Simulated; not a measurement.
Consider VO$_{2}$ in the rutile structure (space group P4_2/mnm, No. 136; a = 4.540 Å, c = 2.830 Å; ferromagnetic). Axes: x, y, z lie along a, b, c of the conventional cell.

Computed with r2SCAN (plane waves to 500 eV, PAW, no SOC).

Base values:

| Item | Value |
|---|---|
| Pressure | 0.0 GPa |
| Volume per atom | 9.72 Å³ |
| Magnetic state | ferromagnetic |

One thing is altered: biaxial strain +2.96 %, plane normal [001], relaxed out of plane (Cartesian); in-plane vectors clamped, the third vector and the atoms free.

Q: Predict the new pressure, volume per atom and magnetic state.

A: The pressure (mean of the normal stresses, compression positive) goes from zero to -7.8 GPa; the volume per atom grows by 0.43 Å³ (9.72 Å³ → 10.15 Å³); the magnetic state remains ferromagnetic.

The magnetic state is the one reached from the starting moments; the real material's order can differ, and small cells can't hold many antiferromagnetic ones. Whether these cells are dynamically stable was not tested. No Hubbard U is applied, and correlation can decide whether such a compound is a metal.

The program is a code for electronic structure.
